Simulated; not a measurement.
System: cubic perovskite CsPbCl3 (cubic high-temperature phase). Method: PBEsol+SOC (PAW).

Input file:

Input:
```yaml
crystal:
  lattice:
    - [5.5338204559, 0.0, 0.0]
    - [0.0, 5.5338204559, 0.0]
    - [0.0, 0.0, 5.5338204559]
  atoms:
    - { symbol: Cs, position: [0.0, 0.0, 0.0] }
    - { symbol: Pb, position: [0.5, 0.5, 0.5] }
    - { symbol: Cl, position: [0.5, 0.0, 0.5] }
    - { symbol: Cl, position: [0.0, 0.5, 0.5] }
    - { symbol: Cl, position: [0.5, 0.5, 0.0] }
basis:
  ecutwfc: 520
  ecutrho_ratio: 4
  xc_grid: 2
kpoints:
  mp_grid: { grid: [6, 6, 6] }
hamiltonian:
  xc: pbesol
  dispersion: none
  pseudopotentials: { kind: paw }
scf:
  occupations: { method: fermi_dirac, width: 0.01 }
  convergence: { dr2_threshold: 0.0000000005 }
output:
  forces: true
  stress: true
  eigenvalues: true
magnetization:
  noncollinear: true
  spin_orbit: true
```

Q: How many irreducible k-points, plane waves at Γ does the program set up, and what pressure does the run end with?

A: 20 irreducible k-points, 4553 plane waves at Γ; P = 1.12 GPa, so the cell is compressed and would expand at this level.

Excerpt of the program's output:

```
Crystal: 5 atoms, lattice volume = 169.463 Å³
Basis set: ecut = 520 eV, 4553 PW (Γ), exchange–correlation on 90×90×90 points (8 copies of the dense FFT grid, shifted against one another)
Bands: 54, of which v1, the nominal top of the filled ones, is band 44 counted from 1 (43 counted from 0)
Symmetry: 48 space group operations + 48 with time reversal
k-points: 20 of 216
Initial density: superposition of atomic densities (chi_scale 0.1, normalization cell, long waves kept (reshape's long-wave potential 0.00 eV rms))
Functional: x = pbesol(κ = 0.804, μ = 0.12345679012345678), c = pbesol(β = 0.046)
spin=Noncollinear: Resta preconditioning applied to the charge; magnetization (m_x, m_y, m_z) channels mix plain (no charge-response kernel on spin).
SCF 1 converged in 9 iterations: F = -20572.318781 eV  dr2 = 2.30e-10
SCF converged after 9 iterations
Free energy (F): -20572.318781 eV
Internal energy: -20572.318781 eV  (E = F + TS)
E sigma→0 (E₀):  -20572.318781 eV
Fermi energy:    4.845947 eV
--- Forces (eV/Å), atoms counted from 1 ---
  atom   1  Cs     0.00000000     0.00000000     0.00000000
  atom   2  Pb     0.00000000     0.00000000     0.00000000
  atom   3  Cl     0.00000000    -0.00000000     0.00000000
  atom   4  Cl    -0.00000000    -0.00000000     0.00000000
  atom   5  Cl     0.00000000     0.00000000     0.00000000
--- Stress (GPa, compression-positive) ---
        1.122252       0.000000       0.000000
       -0.000000       1.122252       0.000000
        0.000000       0.000000       1.122252
  P = ⅓ Tr σ = 1.1223 GPa (11.223 kbar)
```

The cell is one volume of an energy–volume scan, off the minimum.

The PAW data were made under PBE.

Note: this is a single point with the atoms held on their cubic sites, so zero forces follow from symmetry and don't rule out a distorted structure lower in energy.
